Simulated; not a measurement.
## PbSe: biaxial strain −2.08 %, plane normal [111], relaxed out of plane

Consider PbSe in the rock salt structure (space group Fm-3m, No. 225; a = 6.178 Å). Axes: x, y, z lie along the cube axes.

It is then changed as follows: compressive biaxial strain of 2.08 % in the plane normal to [111], as in epitaxy on a mismatched substrate; the out-of-plane cell vector and the atoms relax.

The values are results of r2SCAN (PAW, no SOC), not measurements. k-mesh 9×9×9 (Γ-centred); smearing 0.05 eV (Fermi–Dirac).

Volume per atom: 28.87 Å³ (base 29.48 Å³)
Space group: R-3m (No. 166) (base Fm-3m (No. 225))
Shortest interatomic distance: 3.069 Å (base 3.089 Å)
Energy relative to the base (free energy F): +6.1 meV/atom
Pressure (mean of the normal stresses, compression positive): 10.8 kbar (base -0.1 kbar)
Band gap: 0.31 eV (base 0.67 eV)
Gap character: indirect, T → L
Hole mass: 0.18 mₑ along k, 0.10 mₑ across (at T, the base's L along [111]) (base 0.24 mₑ along k, 0.11 mₑ across (at L))
Valley order (the lowest conduction-band minima on the path, energy above the VBM, named in the base's zone): L along [1-1-1] 0.31 eV; L along [111] 0.64 eV; a point along [1-10], about 0.6 Å⁻¹ from Γ 1.08 eV (base L along ⟨111⟩ 0.67 eV; a point along ⟨110⟩, about 0.6 Å⁻¹ from Γ 1.46 eV)
Out-of-plane strain: +2.14 %
Ratio −ε⊥/ε∥: 1.03
Mean in-plane stress (compression positive): +1.6 GPa

Spin-orbit coupling, missing from the scalar runs, can matter with Pb. Effective masses come from finite differences of ±0.01 Å⁻¹. Along k means along the line from Γ to the band edge. Stability against distortions was not tested. Labels are those of the standard path for the cell's own space group.
